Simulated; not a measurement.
**InGaP2 (R3m, No. 160; start mp-1223642)**

Method: PBE0 form with 10 % exact exchange (plane waves, PAW).

Run with plane-wave cutoff 460 eV, 8×8×8 k mesh, Fermi–Dirac smearing 0.01 eV, scalar-relativistic PAW data made under PBE.

Cell (relaxed with PBEsol):

```
CELL_PARAMETERS angstrom
      1.99944     1.15438     6.56147
     -1.99944     1.15438     6.56147
      0.00000    -2.30876     6.56147
ATOMIC_POSITIONS crystal
  In 0.49929 0.49929 0.49929
  Ga 0.99994 0.99994 0.99994
  P  0.88064 0.88064 0.88064
  P  0.37014 0.37014 0.37014
```

For InGaP2 (R3m, No. 160; start mp-1223642), the band gap is 1.27 eV (on the SCF k mesh).

Note: cell and atoms aren't relaxed at this level (pressure 2.0 GPa).

Spin–orbit coupling is not included.

The computed numbers hold no vibrational or temperature effects.

The result took roughly 17 core-minutes.

A start named mp-… is a Materials Project structure, which can be a computed phase never made.
